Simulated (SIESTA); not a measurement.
Several settings converged on CdHgSe2 (R3m, 4 atoms in the cell)

```
CELL_PARAMETERS angstrom
      2.17039     1.25308     7.08105
     -2.17039     1.25308     7.08105
      0.00000    -2.50615     7.08105
ATOMIC_POSITIONS crystal
  Cd 0.50268 0.50268 0.50268
  Hg 0.99985 0.99985 0.99985
  Se 0.87420 0.87420 0.87420
  Se 0.37560 0.37560 0.37560
```

Base method: GGA PBEsol, numerical atomic orbitals TZP, PseudoDojo PBEsol standard norm-conserving potentials (rewritten from UPF to PSML) in SIESTA 5.4.2.

Base settings: XC.functional = GGA; XC.authors = PBEsol; potentials = PseudoDojo PBEsol standard; PAO.BasisSize = TZP; PAO.EnergyShift = 0.005 Ry; MeshCutoff = 350 Ry; kgrid.MonkhorstPack = 3 3 3; OccupationFunction = MP; OccupationMPOrder = 0; ElectronicTemperature = 1160.45 K.

Core times come from one kind of shared machine, to one figure; runs under 30 s give none.

**The cutoff of the real-space grid**

The second cell is the first with its lattice scaled by 0.98.

The k-point mesh stays at the base's, so the ladder's end is converged at best in this setting alone.

Only quantities that move along the ladder and can be compared are tabulated.

```csv
MeshCutoff,free energy less the last step's (meV/atom),energy of the compressed cell less the first (meV/atom),pressure (GPa),largest difference of a force vector from the last step's (eV/Å),core time / last (rough)
158 Ry (161 Ry used),-52.48,25.34,0.57,0.021,0.5
193 Ry (198 Ry used),-29.10,23.06,0.35,0.006,0.5
245 Ry (286 Ry used),-9.63,21.08,0.15,0.007,0.3
350 Ry (353 Ry used),-4.55,20.48,0.10,0.002,0.5
525 Ry (551 Ry used),0.00,19.61,0.04,0.000,1
```

State of the pressure at the end of the ladder: still drifting one way, by 0.10 GPa over the last two steps, so the last step is no safe reference.

Coarsest MeshCutoff that holds the free energy within 5 meV/atom: not settled: the last two steps still differ by 4.5 meV/atom, over half the tolerance, so the ladder does not show it.

Coarsest MeshCutoff that holds the forces within 0.01 eV/Å of the last step, with all finer ones: 193 Ry (198 Ry used); the step before is off by 0.021 eV/Å.

**The setting basis size**

Level: DFT, GGA PBEsol, numerical atomic orbitals TZDP, PseudoDojo PBEsol standard norm-conserving potentials (rewritten from UPF to PSML).

Moved along: PAO.BasisSize.

The second cell is the first with its lattice scaled by 0.98.

The mesh stays at the base's, so the ladder's end is converged at best in this setting alone.

The sets are ordered by size and need not be nested.

Only quantities that move along the ladder and can be compared are tabulated.

```tsv
basis (functions)	energy of the compressed cell less the first (meV/atom)	pressure (GPa)	largest difference of a force vector from the last step's (eV/Å)	core time / last (rough)
SZ (38)	-19.24	-3.76	1.925	0.1
SZP (54)	-31.26	-4.89	0.783	0.1
DZ (58)	41.84	1.95	0.127	0.2
TZP (94)	20.48	0.10	0.029	0.5
TZDP (110)	20.89	0.15	0.000	1
```

Coarsest basis (functions) that holds the energy of the compressed cell less the first within 1 meV/atom of the last step, with all finer ones: TZP (94); the step before is off by 21 meV/atom.

Coarsest basis (functions) that holds the forces within 0.02 eV/Å: not settled: the last two steps still differ by 0.029 eV/Å, over half the tolerance, so the ladder does not show it.

Coarsest basis (functions) that holds the pressure within 1 GPa of the last step, with all finer ones: TZP (94); the step before is off by 1.8 GPa.

**The relaxed cell against the cutoff**

On CdHgSe2 (R3m, 4 atoms in the cell): atoms on their sites.

In this ladder: MD.TypeOfRun = Broyden; MD.Steps = 40; MD.MaxForceTol = 0.02 eV/Ang; MD.VariableCell = true; MD.MaxStressTol = 0.05 GPa.

The k-point mesh stays at the base's, so the ladder's end is converged at best in this setting alone.

Only quantities that move along the ladder and can be compared are tabulated.

| MeshCutoff | relaxed volume (Å³/atom) | relaxation steps | core time / last (rough) |
|---|---|---|---|
| 175 Ry (197 Ry used) | 29.035 | 9 | 0.4 |
| 245 Ry (289 Ry used) | 28.939 | 11 | 0.6 |
| 298 Ry (359 Ry used) | 28.917 | 11 | 0.9 |
| 420 Ry (457 Ry used) | 28.906 | 13 | 1 |

Coarsest MeshCutoff that holds the relaxed volume within 0.029 Å³/atom of the last step, with all finer ones: 298 Ry (359 Ry used); the step before is off by 0.033 Å³/atom.

At the lowest cutoff the cell relaxes to a volume 0.4 % larger than at the highest.

On the base run: the starting cell comes from a database of computed structures (which also holds hypothetical and non-ambient phases and stackings), without a prior relaxation at this level. Its lattice was rescaled by up to half a per cent. One atom was moved a little off its site on purpose. Values carry the incompleteness of an atom-centred basis. The run gives no clean gap (levels at the Fermi energy touch, overlap or are partly filled at this smearing), which alone does not show that the compound is a metal. Without a gap this k-point mesh is coarse (it stands for a supercell whose shortest vector is 13 Å).

Left out of this page: 1 run of the series unsound by tests on forces, stress, charge or solver warnings.
